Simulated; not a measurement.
# wurtzite GaN (P6_3mc) under uniaxial stress along c

Cell and atoms are relaxed with PBEsol to each stress (compression positive); bands and masses by r2SCAN with spin-orbit coupling, rigid bands (plane waves, PAW). Strains are changes of length against the unloaded cell.

```xyz
4
Lattice="3.1826 0.0000 0.0000 -1.5913 2.7562 0.0000 0.0000 0.0000 5.1854" Properties=species:S:1:pos:R:3 pbc="T T T"
Ga     0.0000     1.8375    -0.0042
Ga     1.5913     0.9187     2.5885
N      0.0000     1.8375     1.9487
N      1.5913     0.9187     4.5414
```

```
stress (GPa)  strain c (%)  strain basal x (%)  gap (eV)  mₑ* c  mₑ* basal x  mₕ* c  mₕ* basal x
------------  ------------  ------------------  --------  -----  -----------  -----  -----------
-16.00                4.78               -0.78     1.861  0.144        0.189    2.3         1.09
-8.00                 2.33               -0.42     2.127  0.163        0.196    2.1         1.14
-4.00                 1.16               -0.22     2.242  0.171        0.198    2.0         1.21
0                        0                   0     2.348  0.180        0.200   1.74         1.43
4.00                 -1.16                0.24     2.402  0.188         0.20   0.75         1.73
8.00                 -2.34                0.50     2.409  0.196         0.20   0.36         1.83
16.00                -4.80                1.10     2.402   0.21         0.20   0.29         1.70
```

c is the direction of the load; basal y strains as basal x. Masses are conductivity masses at 300 K in electron masses.

Q: From the two loads next to zero, find the Young modulus and the ratio of transverse to axial strain.

A: Between -4.00 and 4.00 GPa the strain along c changes by -2.32 % and that along basal x by 0.46 %. The modulus is 8.00/0.0232 = 340 GPa and the ratio of the strains 0.20 (PBEsol, atoms relaxed).

Q: How fast does the gap move on either side of zero load?

A: Under tension, (2.242 − 2.348) eV over -4.00 GPa = 27 meV/GPa, or about -9.1 eV per unit strain; under compression, (2.402 − 2.348) eV over 4.00 GPa = 14 meV/GPa, or about -4.7 eV per unit strain. The two slopes part by 13 meV/GPa; gaps are resolved to about 0.01 eV, which allows 5 meV/GPa, so they differ.

Q: Take the carrier density and the relaxation time as fixed, so that ρ ∝ m*. What gauge factor (Δρ/ρ)/ε follows for current along c at the loads next to zero?

A: holes at -4.00 GPa: (2.0/1.74 − 1)/0.0116 ≈ 13; holes at 4.00 GPa: (0.75/1.74 − 1)/-0.0116 ≈ 49. These are means over a finite load; the small-strain gauge factor differs, most where the load has already emptied the upper valleys or bands. Carriers and loads whose mass moves by under 12 % aren't resolved and aren't listed. The change of shape, which adds a term of order 1 to 2, and that of the scattering between valleys or bands are left out.

Masses are those of dilute carriers in rigid bands with one relaxation time, without polarons. Third decimals of gaps are kept for the arithmetic. Every relaxation keeps the wurtzite phase (space group P6_3mc under this load), so a transition, a distortion that breaks the symmetry or fracture can't show.
